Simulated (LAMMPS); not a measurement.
Pressure dependence of C (diamond structure) at 2400 K, from the crystal.

Model: classical MD, pair style tersoff, file SiCGe.tersoff (SiCGe.tersoff-Si(D)-C); code LAMMPS.

```
P (GPa)                                state                   volume       coordination number
-------  -----------------------------------  -----------------------  ------------------------
0        crystal; no diffusion seen in 30 ps  5.9164 ± 0.0005 Å³/atom  4.00 (counted to 2.02 Å)
2        crystal; no diffusion seen in 30 ps  5.8841 ± 0.0003 Å³/atom  4.00 (counted to 2.02 Å)
5        crystal; no diffusion seen in 30 ps  5.8379 ± 0.0004 Å³/atom  4.00 (counted to 2.02 Å)
```

Caution: in nature this polymorph isn't the stable one over the whole range of temperature at this pressure, and short runs keep a crystal in its starting form.

Caution: a run this short can hold a crystal over, or a liquid under, the potential's own melting point, which these runs don't give.

Estimate the isothermal bulk modulus at zero pressure. A parabola P(ln V) through the three points gives −dP/d ln V = 360 GPa at zero pressure.

States go by the mean squared displacement: a species diffuses where it passes 1.5 Å², still rises and gives D over 1e-6 cm²/s; a crystal has left its structure where atoms lie 0.35 Å off their sites on average or a cubic box changes its shape by 3 %, or the axial ratios of another lie 8 % off the starting cell's, which the potential's own relaxation can also do.

The ± values are statistical; the model's systematic error is not in them.
